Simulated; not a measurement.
```xyz
16
Lattice="5.7132 0.0000 0.0000 0.0000 5.7132 0.0000 0.0000 0.0000 11.1523" Properties=species:S:1:pos:R:3 pbc="T T T"
Cu     0.0000     0.0000     0.0000
Ag     2.8566     2.8566     5.5762
Ag     0.0000     2.8566     2.7258
Ag     2.8566     0.0000     8.4266
Zn     2.8566     0.0000     2.7223
Zn     0.0000     2.8566     8.4301
Sn     0.0000     0.0000     5.5762
Sn     2.8566     2.8566     0.0000
S      1.4601     4.4137     1.3224
S      4.4043     1.4703     7.0382
S      1.4703     1.3089     4.1141
S      4.4137     4.2531     9.8300
S      1.3089     4.2429     7.0382
S      4.2531     1.2995     1.3224
S      1.2995     1.4601     9.8300
S      4.2429     4.4043     4.1141
```

Method: PBE (plane waves to 420 eV, PAW). No spin–orbit coupling. Its k-point mesh 4×4×2, Fermi–Dirac width 0.01 eV.

Task: Work out the composition, order, volume and bond lengths from the relaxed alloy cell above, and predict its PBE gap.

Result: A 16-atom cell of (Cu,Ag)2ZnSnS4 started in the kesterite structure, site fractions Cu 0.250, Ag 0.750, short-range order -0.33 among the nearest mixed sites of the first mixed sublattice (0 is random, a negative value favours unlike neighbours), space group P-4 at the end, an ordered arrangement that its symmetry holds.
- volume per atom: 22.75 Å³
- Ag–S bonds (within 1.22 times the sum of covalent radii): 2.547 Å on average, from 2.541 to 2.555 (12)
- S–Zn bonds (within 1.22 times the sum of covalent radii): 2.363 Å on average, from 2.361 to 2.366 (8)
- S–Sn bonds (within 1.22 times the sum of covalent radii): 2.463 Å on average, from 2.452 to 2.475 (8)
- Cu–S bonds (within 1.22 times the sum of covalent radii): 2.360 Å on average, from 2.360 to 2.360 (4)
- PBE gap over the mesh and listed points off it: 0.23 eV
